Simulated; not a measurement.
Pulling apart bcc V on a (110) plane

A periodic column of 6 atoms of bcc V on a (110) plane, 12.7 Å high with a cross-section of 6.35 Å², is opened rigidly by δ between two planes (V and V) that lie 2.12 Å apart in the crystal; no atom relaxes. E is the energy per area over the closed crystal. It reaches 4.92 J/m² at δ = 3.5 Å and 5.005 J/m² at 7 Å, which is taken as W, the work of separation into unrelaxed faces. Rose's binding relation, made for metals, has E = W·[1 - (1 + t)·exp(-t)] with t = δ/λ, so each row gives a t, and t should be a line through zero in δ. At large t a small error in W moves t much: 1 % in W is about 0.05 at t = 3. Level of theory: PBE (plane waves to 420 eV, PAW). All rows share a 17×17×4 k mesh and Fermi-Dirac smearing of 0.1 eV (energies taken to zero smearing), without spin polarisation or spin-orbit coupling.

| δ (Å) | t | E (J/m²) |
|---|---|---|
| 0.30 | 0.39 | 0.298 |
| 0.45 | 0.61 | 0.630 |
| 0.60 | 0.84 | 1.029 |
| 0.80 | 1.15 | 1.600 |
| 1.00 | 1.47 | 2.165 |
| 1.70 | ? | ? |

Question: Fit t against δ with a straight line, and predict the withheld value at δ = 1.70.

Answer: With u = δ - 0.63, the rows have u = -0.33000, -0.18000, -0.03000, 0.17000, 0.37000. Means: u 0, t 0.892. About the means, the sum of products is 0.47570 and the sum of squares of u is 0.30800; the slope is their ratio. Least squares gives t = 0.892 + 1.544·u. Residuals (row less fit): 0.008, -0.004, -0.006, -0.004, 0.007; standard error 0.008 (degrees of freedom: 3). The slope gives λ = 0.65 Å, and the line's value at δ = 0 is -0.08, where the relation has zero. The relation's largest opening stress is W/(e·λ) = 5.005/(2.718 × 0.65) × 10 = 28 GPa; the steepest step between computed openings has 29 GPa. At the withheld row, u = 1.07000, so t = 0.892 + 1.544 × 1.07000 = 2.544. The calculation gives 2.63, 0.086 above the prediction (3.8 % of the range of t in the table). The row lies outside the fitted rows, so this is an extrapolation.

 Openings of 0.15, 1.3, 2.2 and 2.8 Å were run too and aren't shown. Only series are tabulated where E rises all the way to W of 0.6 J/m² or more and the shown t lie near a line through zero, so the table doesn't show how often the relation holds.

In energy, the predicted t means E = 5.005 × [1 - (1 + 2.54)·exp(-2.54)] = 3.61 J/m², against 3.70 J/m² from the run.

Each row is one calculation, so residuals can be the form's limits or numerical noise.
